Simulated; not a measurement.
Start from ZrO₂ (space group P4_2/nmc, No. 137).

```
ZrO2
1.0
    3.60134     0.00000     0.00000
    0.00000     3.60134     0.00000
    0.00000     0.00000     5.22807
Zr O
2 4
Direct
  0.00000   0.00000   0.00000
  0.50000   0.50000   0.50000
  0.00000   0.50000   0.19679
  0.00000   0.50000   0.69679
  0.50000   0.00000   0.30321
  0.50000   0.00000   0.80321
```

The other end (x = 1) is HfO2 (space group P4_2/nmc, No. 137): 11.09 Å³/atom, gap 5.26 eV; this end may not be an ambient phase.

Level of theory: r2SCAN, PAW, cutoff 500 eV, without spin-orbit coupling.

For the base:

Shortest interatomic distance: 2.074 Å
Band gap: 4.60 eV

The change: a fraction x = 0.75 of the Zr sites is given to Hf, ordered in a cell of 12 atoms (starting symmetry Pmm2) and fully relaxed.

Tabulated Pauling electronegativity and covalent radius: Zr 1.33, 1.75 Å; Hf 1.30, 1.75 Å.

Starting cell:

```xyz
12
Lattice="-3.5847 0.0000 0.0000 0.0000 0.0000 -5.2039 0.0000 -7.1694 0.0000" Properties=species:S:1:pos:R:3 pbc="T T T"
Hf     0.0000     0.0000     0.0000
Zr     0.0000    -3.5847     0.0000
Hf    -1.7923    -5.3770    -2.6019
Hf    -1.7923    -1.7923    -2.6019
O      0.0000    -5.3770    -4.1798
O      0.0000    -1.7923    -4.1798
O      0.0000    -5.3770    -1.5779
O      0.0000    -1.7923    -1.5779
O     -1.7923     0.0000    -3.6260
O     -1.7923    -3.5847    -3.6260
O     -1.7923     0.0000    -1.0241
O     -1.7923    -3.5847    -1.0241
```

Q: Estimate the effect on the shortest interatomic distance.

A: The shortest interatomic distance shrinks by 0.016 Å, from 2.074 Å to 2.058 Å.

Q: What happens to the band gap?

A: The band gap rises by 0.42 eV (4.60 eV → 5.02 eV).

Q: Predict the new deviation of the volume from the linear.

A: The deviation of the volume from the linear (Vegard-type) interpolation amounts to 0.0 %.

Each cell is one ordered arrangement of few atoms, which overstates ordering effects compared with a random alloy. With Hf present, leaving out spin-orbit coupling can change the band edges. Whether these cells are dynamically stable was not tested. This is not the structure that ZrO2 has at room temperature and ambient pressure. This is not the structure that HfO2 has at room temperature and ambient pressure.
